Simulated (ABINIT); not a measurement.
**How a calculation on Li₃C (Fm-3m, 4 atoms in the cell) responds to its settings**

```
CELL_PARAMETERS angstrom
      0.00000     2.63994     2.63994
      2.63994     0.00000     2.63994
      2.63994     2.63994     0.00000
ATOMIC_POSITIONS crystal
  Li 0.75000 0.75000 0.75000
  Li 0.25000 0.25000 0.25000
  Li 0.50000 0.50000 0.50000
  C  0.00000 0.00000 0.00000
```

Base run A: PBEsol, norm-conserving pseudopotentials (PseudoDojo nc-sr-04 PBEsol standard) (ABINIT), self-consistent single point without spin polarisation. The cell has an odd number of electrons, and a magnetic state was not tried.

Its settings: pseudos = [Li.upf, C.upf]; ecut = 41 Ha; ixc = -116133; occopt = 7; tsmear = 0.136 eV; ngkpt = 7 7 7; nshiftk = 1; shiftk = 0 0 0; potentials = PseudoDojo nc-sr-04 PBEsol standard; nband = 12; kptopt = 1; nstep = 50; tolvrs = 1e-12.

The starting cell comes from a database of computed structures (which also holds hypothetical and non-ambient phases and stackings), without a prior relaxation at this level.

Runs:
- B: ixc: -116133 → 7; potentials: PseudoDojo nc-sr-04 PBEsol standard → PseudoDojo nc-sr-04 LDA standard [LDA (PW92)]
- C: ixc: -116133 → 15; potentials: PseudoDojo nc-sr-04 PBEsol standard → PseudoDojo nc-sr-05 PBE standard [RPBE]
- D: ixc: -116133 → 14; potentials: PseudoDojo nc-sr-04 PBEsol standard → PseudoDojo nc-sr-05 PBE standard [revPBE]
- E: ixc: -116133 → -106131; potentials: PseudoDojo nc-sr-04 PBEsol standard → PseudoDojo nc-sr-05 PBE standard [BLYP]
- F: ixc: -116133 → 23; potentials: PseudoDojo nc-sr-04 PBEsol standard → PseudoDojo nc-sr-05 PBE standard [Wu-Cohen GGA]
- G: ixc: -116133 → -109134; potentials: PseudoDojo nc-sr-04 PBEsol standard → PseudoDojo nc-sr-05 PBE standard [PW91]

| run | pressure (GPa) |
|---|---|
| A | -1.29 |
| B | ? |
| C | 2.21 |
| D | ? |
| E | 0.98 |
| F | -0.51 |
| G | 0.19 |

### Question
What belongs in the gaps?

### Answer

- B, pressure (GPa): -4.65
- D, pressure (GPa): 2.05
